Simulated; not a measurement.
Consider CaCuO₂ (space group Cmmm, No. 65; a = 5.361 Å, b = 10.972 Å, c = 3.138 Å; a cell from a computed database, its experimental status unchecked). Axes: x, y, z lie along a, b, c of the conventional cell.

The values are results of PBEsol, no spin-orbit coupling, not measurements.

For the base:

- Pressure = 0.0 GPa

Perturbation: strain tensor (xx, yy, zz, yz, xz, xy) = (+0.07, +0.87, −1.09, +1.95, −0.18, −0.56) %; the atoms relax in the strained cell.

### Question
What does the calculation give for the energy relative to the base after the change?

### Answer
The energy increases by 2.3 meV/atom.

### Question
Estimate the effect on the pressure.

### Answer
The pressure (mean of the normal stresses, compression positive) goes from zero to -0.3 GPa.

Stability against distortions was not tested. No Hubbard U is applied and CaCuO2 is treated as non-magnetic, although Cu²⁺ carries a spin and such cuprates are usually antiferromagnetic insulators; magnetic order can change the energies, the pressure and the gap. The base started in P2_12_12 and relaxed to Cmmm at this level. All final runs are without spin polarisation.
